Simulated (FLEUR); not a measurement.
Input and output of a self-consistent single point for LaMnAlNi₃ (P-6m2, 6 atoms in the cell) (FLEUR).

Method: PBEsol, all-electron FLAPW (FLEUR), scalar-relativistic valence run with FLEUR.

The change in words: lattice scaled by 0.98. Reference geometry:
```
LaMnAlNi3
1.0
    5.23543     0.00000     0.00000
   -2.61772     4.53402     0.00000
    0.00000     0.00000     3.92715
La Mn Al Ni
1 1 1 3
Direct
  0.00000   0.00000   0.00000
  0.66667   0.33333   0.00000
  0.33333   0.66667   0.00000
  0.50051   0.00102   0.50000
  0.50051   0.49949   0.50000
  0.99898   0.49949   0.50000
```
Moments meant for the start (each program seeds them in its own way; μB, in the order of the atoms La Mn Al Ni Ni Ni): 0.0 4.0 0.0 0.0 0.0 0.0.

Reference input (self-consistent single point, DFT, PBEsol, all-electron FLAPW (FLEUR), scalar-relativistic valence): Kmax = 3.8 1/bohr; GmaxXC = 15.2 1/bohr; xcFunctional = PBEs; jspins = 2; l_soc = F; mode = hist; fermiSmearingEnergy = 0.00367493 Htr; mesh (inpgen div1-3) = 5 5 5; inpgen gamma flag = false; Gmax = 15.2 1/bohr; numbands = 0; maxIterBroyd = 25. This run's input differs from it in these lines:

```diff
@@ -3,5 +3,5 @@
 &input film=f /
-9.8935284303 0.0000000961 0.0000000000
--4.9467642984 8.5680469057 0.0000000000
-0.0000000000 0.0000000000 7.4212379503
+9.6956578111 0.0000004030 0.0000000000
+-4.8478292546 8.3966857693 0.0000000000
+0.0000000000 0.0000000000 7.2728131913
 1.0
@@ -48,5 +48,5 @@
          <bravaisMatrix>
-            <row-1>    9.8935284303000000     0.0000000961000000     0.0000000000000000</row-1>
-            <row-2>   -4.9467642983999998     8.5680469056999993     0.0000000000000000</row-2>
-            <row-3>    0.0000000000000000     0.0000000000000000     7.4212379503000001</row-3>
+            <row-1>    9.6956578111000002     0.0000004030000000     0.0000000000000000</row-1>
+            <row-2>   -4.8478292545999997     8.3966857692999994     0.0000000000000000</row-2>
+            <row-3>    0.0000000000000000     0.0000000000000000     7.2728131913000000</row-3>
          </bravaisMatrix>
```

The program printed (abridged):

```
 Iteration:     1   Distance:      17.91613555 me/bohr^3
 Iteration:     2   Distance:       9.65880871 me/bohr^3
 Iteration:     3   Distance:       7.53670031 me/bohr^3
 Iteration:     4   Distance:       6.86383363 me/bohr^3
 Iteration:     5   Distance:      10.73634403 me/bohr^3
   [... 22 lines left out ...]
 Iteration:    28   Distance:       0.00006522 me/bohr^3
 Iteration:    29   Distance:       0.00003773 me/bohr^3
 Iteration:    30   Distance:       0.00001192 me/bohr^3
 Iteration:    31   Distance:       0.00000391 me/bohr^3
 Reset of history
 Run finished successfully
 Stop message:
   Structural relaxation: new displacements generated

[file out, last iteration]
             iter=     32
[...]
          total density-effective poten   -2.3774823790E+04
          total charge density-energy d   -4.5723097240E+02
 Updated energy parameters for spin:           1
 Updated energy parameters for spin:           2
[...]
 fermi energy and band-weighting factors:
   [... 5 lines left out ...]

[...]
FERMIE:
          first approx. to ef    (T=0)  :   0.399923 htr   (energy of the highest occ. eigenvalue)
          number of occ. states  (T=0)  :       1152
          first approx. to seigv (T=0)  : -37.217198 htr
          sum of weights of occ. states :  77.032000
          sum of semicore charge        :   0.000000 e
FERHIS:  Fermi-Energy by histogram:
   [... lines left out ...]
          bandgap                     :   0.000122 htr
          charge neutrality (T=0)     :   0.032000    (zero if the highest occ. eigenvalue is "entirely" occupied)
     EF_NEWTON:  Adjust Fermi-Energy by Newton-Method.
 Direct bandgap for spin            1 :    6.1801932480079480E-003  Htr
 Direct bandgap for spin            2 :    1.3710314355797559E-002  Htr
 ---->    free energy=                    -14453.0258133257 htr
   [... lines left out ...]
 TOTAL FORCE FOR ATOM TYPE=  2  X= -4.848   Y=  2.799   Z=  0.000
                       FX_TOT= 0.000000 FY_TOT= 0.000000 FZ_TOT= 0.000000
 TOTAL FORCE FOR ATOM TYPE=  3  X=  4.848   Y= -2.799   Z=  0.000
                       FX_TOT= 0.000000 FY_TOT= 0.000000 FZ_TOT= 0.000000
 TOTAL FORCE FOR ATOM TYPE=  4  X= -4.848   Y=  0.009   Z=  3.636
                       FX_TOT= 0.000000 FY_TOT= 0.001710 FZ_TOT= 0.000000
```

The run converged in 31 iterations. FLEUR gives forces in its relaxation mode, with a further iteration, so its stop message speaks of a relaxation. Against the reference run the free energy drops by 5.6 meV/atom, the largest force goes from 0.077 to 0.088 eV/Å and the size of the net moment goes from 0.60 to 0.56 μB/atom.

The starting cell comes from a database of computed structures (which also holds hypothetical and non-ambient phases and stackings), without a prior relaxation at this level. For this run, on top of that: lattice scaled by 0.98. With one Mn atom in the cell, the Mn moments can only be parallel from cell to cell; the Ni atoms carry small moments (0.21 μB each) parallel to Mn. Values depend on the basis (sphere radii, cutoffs, local orbitals), which need not be converged. The log's line on a gap gives a spacing of levels on this mesh, which the program prints for metals too.

Cost on one core of a shared machine: roughly 4 min.
